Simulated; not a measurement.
C, response to strain

Base system: C in the diamond structure (space group Fd-3m, No. 227; a = 3.572 Å). Axes: x, y, z lie along the cube axes.

Strains are applied to the cell and any free atomic positions relax; under biaxial strain the out-of-plane vector relaxes too.

Level of theory: PBE, scalar-relativistic without spin-orbit coupling.

Notes on the quantities. in-plane stress: mean in-plane stress (compression positive).

```json
[
 {"case": "base", "band gap": "4.13 eV", "in-plane stress": "–", "shortest interatomic distance": "1.547 Å"},
 {"case": "biaxial strain −2.50 %, plane normal [111], relaxed out of plane", "band gap": "4.15 eV", "in-plane stress": "+34.5 GPa", "shortest interatomic distance": "1.514 Å"},
 {"case": "biaxial strain −2.08 %, plane normal [111], relaxed out of plane", "band gap": "4.16 eV", "in-plane stress": "…", "shortest interatomic distance": "…"},
 {"case": "biaxial strain −1.67 %, plane normal [111], relaxed out of plane", "band gap": "4.16 eV", "in-plane stress": "+22.2 GPa", "shortest interatomic distance": "1.525 Å"},
 {"case": "biaxial strain −0.83 %, plane normal [111], relaxed out of plane", "band gap": "4.15 eV", "in-plane stress": "+10.6 GPa", "shortest interatomic distance": "1.536 Å"},
 {"case": "biaxial strain −0.42 %, plane normal [111], relaxed out of plane", "band gap": "4.14 eV", "in-plane stress": "+5.3 GPa", "shortest interatomic distance": "1.541 Å"},
 {"case": "biaxial strain +0.42 %, plane normal [111], relaxed out of plane", "band gap": "4.11 eV", "in-plane stress": "-5.1 GPa", "shortest interatomic distance": "1.546 Å"},
 {"case": "biaxial strain +0.83 %, plane normal [111], relaxed out of plane", "band gap": "4.08 eV", "in-plane stress": "-9.8 GPa", "shortest interatomic distance": "1.546 Å"},
 {"case": "biaxial strain +1.25 %, plane normal [111], relaxed out of plane", "band gap": "4.06 eV", "in-plane stress": "-14.5 GPa", "shortest interatomic distance": "1.546 Å"},
 {"case": "biaxial strain +2.08 %, plane normal [111], relaxed out of plane", "band gap": "4.02 eV", "in-plane stress": "-23.2 GPa", "shortest interatomic distance": "1.545 Å"}
]
```

Task: Some entries are withheld; estimate them.

Result: 
- biaxial strain −2.08 %, plane normal [111], relaxed out of plane, in-plane stress: +28.2 GPa
- biaxial strain −2.08 %, plane normal [111], relaxed out of plane, shortest interatomic distance: 1.519 Å

No phonon test of stability was made.
